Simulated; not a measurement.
The reference is PbTe in the rock salt structure (space group Fm-3m, No. 225; a = 6.5343 Å).

The values are results of DFT with r2SCAN, PAW potentials and a 500 eV plane-wave cutoff, no spin-orbit coupling, not measurements.

For the base:

- Band gap: 1.09 eV
- Density: 7.97 g/cm³

One thing is altered: hydrostatic tension (pressure −2 GPa).

**Question.** Estimate the effect on the band gap.

**Answer.** The band gap rises by 0.10 eV, from 1.09 eV to 1.19 eV.

**Question.** Predict the new density.

**Answer.** The density drops by 0.42 g/cm³, from 7.97 g/cm³ to 7.55 g/cm³.

With Pb and Te present, leaving out spin-orbit coupling can change the band edges. Load acts through the strain it causes; cell and atoms are relaxed under it. Stability against distortions was not tested.
